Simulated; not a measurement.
**NiAs-type CoSb**

These are r²SCAN-D4 (plane waves, PAW) values and carry that method's errors.

Run with plane-wave cutoff 560 eV, 18×18×12 k mesh (along the axes of the cell as run), Fermi–Dirac smearing 0.05 eV, no spin polarisation, scalar-relativistic PAW data made under PBE.

Cell: relaxed at this level.

```yaml
volume_per_atom: 16.35 Å³/atom
bulk modulus B0: 149 GPa
lattice_constant_a: 3.834 Å
lattice_parameter_c: 5.137 Å
band_gap: none
pressure derivative B′ of the bulk modulus: 4.8
```

Note: the bulk modulus comes from volumes at which shape and atoms were relaxed.

Spin–orbit coupling is not included.

The program is a quantum-chemistry and plane-wave code.
